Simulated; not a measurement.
Start of a relaxation of zinc-blende ZnS (0 0 1) on silicon (0 0 1) (film strained to the substrate, started from cuts of the bulks and a machine-learned relaxation; slabs Si12 and S6Zn5, which can lie off the formulas), prepared with a machine-learned potential:

```
CELL_PARAMETERS angstrom
      3.86787     0.00000    -0.00403
      0.00000     3.86787     0.05357
     -1.64730     0.46447    31.80867
ATOMIC_POSITIONS crystal
  Si 0.12315 0.01252 0.06554
  Si 0.61164 0.01722 0.02475
  Si 0.64549 0.49682 0.15136
  Si 0.13059 0.50415 0.10833
  Si 0.17677 0.97817 0.23691
  Si 0.65920 0.98751 0.19410
  Si 0.71519 0.45446 0.32253
  Si 0.19551 0.46758 0.27970
  Si 0.26234 0.92223 0.40814
  Si 0.73998 0.94253 0.36525
  Si 0.82108 0.41769 0.49119
  Si 0.29930 0.41068 0.45103
  S  0.50513 0.65213 0.63658
  S  0.87260 0.19198 0.55246
  S  0.58993 0.60141 0.80698
  S  0.05443 0.12402 0.72170
  S  0.63151 0.56817 0.97742
  S  0.11234 0.08501 0.89239
  Zn 0.53422 0.13921 0.67946
  Zn 0.98670 0.66271 0.59397
  Zn 0.60131 0.09169 0.84864
  Zn 0.07430 0.61235 0.76409
  Zn 0.11885 0.57642 0.93518
```

Calculation: PBE (plane waves to 420 eV, PAW). Scalar-relativistic, without spin–orbit coupling; the runs are not spin-polarised. Its k-point mesh 6×6×1, Fermi–Dirac width 0.05 eV.

Held fixed: cell quantities a, b, gamma; free forces relaxed under 0.04 eV/Å.

Problem. What does it relax into, and how much energy is released?

Solution. The energy falls by 0.427 eV, and the end has space group P1.

```
CELL_PARAMETERS angstrom
      3.86783     0.00032    -0.01872
      0.00019     3.86647     0.11712
     -1.76815     0.98835    31.69880
ATOMIC_POSITIONS crystal
  Si 0.15012 0.01882 0.06183
  Si 0.62937 0.03971 0.02008
  Si 0.69268 0.47534 0.14747
  Si 0.17138 0.49725 0.10460
  Si 0.23531 0.93196 0.23337
  Si 0.71400 0.95363 0.19049
  Si 0.77805 0.38879 0.31931
  Si 0.25672 0.41037 0.27632
  Si 0.31948 0.84409 0.40561
  Si 0.79806 0.86720 0.36236
  Si 0.87241 0.31962 0.48943
  Si 0.35394 0.32194 0.44952
  S  0.44867 0.73303 0.63968
  S  0.81717 0.27432 0.55586
  S  0.52555 0.64652 0.81109
  S  0.98233 0.18973 0.72539
  S  0.61071 0.55910 0.98264
  S  0.06809 0.10313 0.89693
  Zn 0.45982 0.21189 0.68175
  Zn 0.93892 0.75382 0.59535
  Zn 0.54620 0.12545 0.85289
  Zn 0.00384 0.66865 0.76728
  Zn 0.08872 0.58230 0.93845
```
